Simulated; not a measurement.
Start from BeS in the zinc blende structure (space group F-43m, No. 216; a = 4.876 Å). Axes: x, y, z lie along the cube axes.

Level of theory: Kohn–Sham DFT with the PBE functional, run with PAW and 420 eV plane waves, no SOC.

Base values:

| Property | Result |
|---|---|
| Pressure | 0.00 GPa |
| Band gap | 3.15 eV |
| Smallest direct gap | 5.61 eV |

Perturbation: uniaxial strain ε_zz = +0.50 %, all other strain components held at zero; the atoms relax in the strained cell.

Problem. Estimate the effect on the pressure, band gap and smallest direct gap.

Solution. The pressure (mean of the normal stresses, compression positive) goes from zero to -0.46 GPa; the band gap decreases by 0.011 eV to 3.13 eV; the smallest direct gap decreases by 0.026 eV (5.61 eV → 5.59 eV).

Gaps are Kohn–Sham eigenvalue differences; semilocal functionals usually give less than the measured gap. Whether these cells are dynamically stable was not tested.
